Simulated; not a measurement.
Take TiB₂ (space group P6/mmm, No. 191) as the base.

```
CELL_PARAMETERS angstrom
      3.03199     0.00000     0.00000
     -1.51599     2.62578     0.00000
      0.00000     0.00000     3.22435
ATOMIC_POSITIONS crystal
  Ti 0.00000 0.00000 0.00000
  B  0.33333 0.66667 0.50000
  B  0.66667 0.33333 0.50000
```

Cartesian axes are those of the cell as printed.

Level of theory: PBE, PAW, cutoff 420 eV, no SOC.

Base values:

The pressure is 0.0 GPa and the shortest interatomic distance is 1.751 Å. The band gap comes out as zero.

Modification: biaxial strain +2.84 %, plane normal [001], relaxed out of plane (Cartesian); in-plane vectors clamped, the third vector and the atoms free.

Predict the new pressure.

The pressure (mean of the normal stresses, compression positive) goes from zero to -11.4 GPa.

How does this affect the band gap?

The band gap is still zero.

Stability against distortions was not tested. The final runs are not spin-polarised.
